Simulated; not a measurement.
We look at the formation energy of B6C (Fd-3) from the elements. Reaction: C (graphite) + 6 B (R-3m) → B6C (Fd-3). The sign is products less reactants. The value is per atom of the solid.

B6C (Fd-3), 28 atoms in the cell; this is a structure built by hand that this text hasn't matched to a measured one, k-point mesh 5×5×5 on the run's own vectors.
```
B6C
1.0
    0.00000     6.36375     6.36375
    6.36375     0.00000     6.36375
    6.36375     6.36375     0.00000
B C
24 4
Direct
  0.57359   0.70269   0.93201
  0.79171   0.93201   0.70269
  0.70269   0.57359   0.79171
  0.93201   0.79171   0.57359
  0.70269   0.79171   0.93201
  0.93201   0.57359   0.70269
  0.57359   0.93201   0.79171
  0.79171   0.70269   0.57359
  0.79171   0.57359   0.93201
  0.57359   0.79171   0.70269
  0.93201   0.70269   0.79171
  0.70269   0.93201   0.57359
  0.31799   0.45829   0.67641
  0.54731   0.67641   0.45829
  0.45829   0.31799   0.54731
  0.67641   0.54731   0.31799
  0.45829   0.54731   0.67641
  0.67641   0.31799   0.45829
  0.31799   0.67641   0.54731
  0.54731   0.45829   0.31799
  0.54731   0.31799   0.67641
  0.31799   0.54731   0.45829
  0.67641   0.45829   0.54731
  0.45829   0.67641   0.31799
  0.62500   0.62500   0.12500
  0.12500   0.62500   0.62500
  0.62500   0.12500   0.62500
  0.62500   0.62500   0.62500
```

C (graphite, P6₃/mmc), 4 atoms in the cell, k-point mesh 18×18×6 on the run's own vectors. Conventional cell: a = 2.465 Å, b = 2.465 Å, c = 6.742 Å, α = 90.00°, β = 90.00°, γ = 120.00°.

B (R-3m), 12 atoms in the cell, k-point mesh 8×8×8 on the run's own vectors. Conventional cell: a = 4.861 Å, b = 4.861 Å, c = 12.462 Å, α = 90.00°, β = 90.00°, γ = 120.00°.

Computed with an electronic-structure code (plane waves, PAW), the program's default PAW set, cutoff 420 eV. The structures are at rest with PBE+D3(BJ). Neutral cells; Fermi-Dirac smearing of at most 0.05 eV in the solids, energies taken to zero width. Larger cells are relaxed from a start prepared with the learned potential CHGNet, on a coarser mesh till forces fall under 0.03 eV/Å, which some starts already meet. Nuclei at rest; no vibrational terms. B6C was relaxed with its Fd-3 symmetry kept and without spin polarisation, so it may be a saddle point that a distortion or magnetic moments would lower. No structure search was made; lower ones may exist.

What is the computed value (PBE+D3(BJ))?

1.33 eV/atom, for C (graphite) + 6 B (R-3m) → B6C (Fd-3).

The program is a code for electronic structure.
